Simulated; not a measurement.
Input and output of a self-consistent single point for CaAlSiH (P3m1, 4 atoms in the cell) (unnamed code).

Method of the run: PBEsol, default PAW files made with PBE (plane waves; the unnamed code).

The change in words: lattice scaled by 0.98; kpoints.mp_grid.grid: 7 7 5 → 13 13 10. Reference geometry:
```
CaAlSiH
1.0
    4.13085     0.00000     0.00000
   -2.06542     3.57742     0.00000
    0.00000     0.00000     4.68414
Ca Al Si H
1 1 1 1
Direct
  0.00000   0.00000   0.01059
  0.66667   0.33333   0.45711
  0.33333   0.66667   0.56589
  0.66667   0.33333   0.08378
```

Reference input (self-consistent single point, DFT, PBEsol, plane waves, default PAW files made with PBE): basis.ecutwfc = 420 eV; kpoints.mp_grid.grid = 7 7 5; hamiltonian.xc = pbesol; hamiltonian.pseudopotentials = {kind: paw} (the program's default PAW files); scf.occupations.method = fermi_dirac; scf.occupations.width = 0.01 eV. This run's input differs from it in these lines:

Unnamed-code input:
```diff
@@ -3,5 +3,5 @@
   lattice:
-    - [4.13085000, 0.00000000, 0.00000000]
-    - [-2.06542500, 3.57742100, 0.00000000]
-    - [0.00000000, 0.00000000, 4.68413500]
+    - [4.04823300, 0.00000000, 0.00000000]
+    - [-2.02411600, 3.50587300, 0.00000000]
+    - [0.00000000, 0.00000000, 4.59045200]
   atoms:
@@ -15,3 +15,3 @@
   mp_grid:
-    grid: [7, 7, 5]
+    grid: [13, 13, 10]
 hamiltonian:
```

Log, with long lists cut:

```
SCF iter   1: F=—  HF=-2957.056817 eV  |F-HF|=—  |Δ(HF+E_count)|=         —  Δρ=5.06e-3  dr2=1.78e-2  ethr=1.77e-3  ⟨swp⟩=7.4  Hψ=17508  notcnv=0
all-band conjugate gradients solve this SCF's bands
preconditioner: auto → none
SCF iter   2: F=—  HF=-2957.051442 eV  |F-HF|=—  |Δ(HF+E_count)|=   5.37e-3  Δρ=1.81e-3  dr2=1.96e-3  ethr=9.89e-5  ⟨swp⟩=2.9  Hψ=5406  notcnv=0
SCF iter   3: F=—  HF=-2957.051048 eV  |F-HF|=—  |Δ(HF+E_count)|=   3.94e-4  Δρ=2.99e-4  dr2=8.37e-5  ethr=1.09e-5  ⟨swp⟩=2.0  Hψ=3885  notcnv=0
SCF iter   4: F=—  HF=-2957.051064 eV  |F-HF|=—  |Δ(HF+E_count)|=   1.54e-5  Δρ=1.34e-4  dr2=1.82e-5  ethr=4.65e-7  ⟨swp⟩=2.2  Hψ=4436  notcnv=0
SCF iter   5: F=—  HF=-2957.051060 eV  |F-HF|=—  |Δ(HF+E_count)|=   3.97e-6  Δρ=2.90e-5  dr2=5.20e-7  ethr=1.01e-7  ⟨swp⟩=2.2  Hψ=3224  notcnv=0
SCF iter   6: F=-2957.051060 eV  HF=-2957.051060 eV  |F-HF|=1.11e-8  |Δ(HF+E_count)|=   5.82e-8  Δρ=7.13e-6  dr2=3.32e-8  ethr=5.56e-10  ⟨swp⟩=5.1  Hψ=11873  notcnv=0
SCF 1 converged in 6 iterations: F = -2957.051060 eV  dr2 = 3.32e-8
Free energy (F): -2957.051060 eV
Internal energy: -2957.051060 eV  (E = F + TS)
E sigma→0 (E₀):  -2957.051060 eV
Fermi energy:    7.610695 eV
--- Forces (eV/Å), atoms counted from 1 ---
  atom   1  Ca     0.00000000     0.00000000    -0.14555538
  atom   2  Al     0.00000000    -0.00000000     0.27930455
  atom   3  Si    -0.00000000     0.00000000     0.14549352
  atom   4  H      0.00000000     0.00000000    -0.27929144
--- Stress (GPa, compression-positive) ---
        3.900109      -0.000000       0.000000
       -0.000000       3.900109      -0.000000
        0.000000      -0.000000       1.447594
  P = ⅓ Tr σ = 3.0826 GPa (30.826 kbar)
  The stress holds the Pulay correction. Without it, at fixed plane waves, as pw.x and ABINIT print it: P = 3.0325 GPa
```

The run converged in 6 iterations. Against the reference run the free energy rises by 4.5 meV/atom, the pressure goes from -1.22 to 3.08 GPa, the largest force goes from 0.181 to 0.279 eV/Å and the gap on the mesh goes from 0.529 to 0.347 eV. The two meshes sample different k-points and can miss the band edges by different amounts, so the change in gap isn't that of compression alone.

The starting cell comes from a database of computed structures (which also holds hypothetical and non-ambient phases and stackings), without a prior relaxation at this level. Its lattice was rescaled by up to half a per cent. One atom was moved a little off its site on purpose. For this run, on top of that: lattice scaled by 0.98. With a pressure of about 3 GPa the cell is away from its equilibrium volume at this level. The unnamed code's pressure includes its estimate of the finite-basis (Pulay) stress.
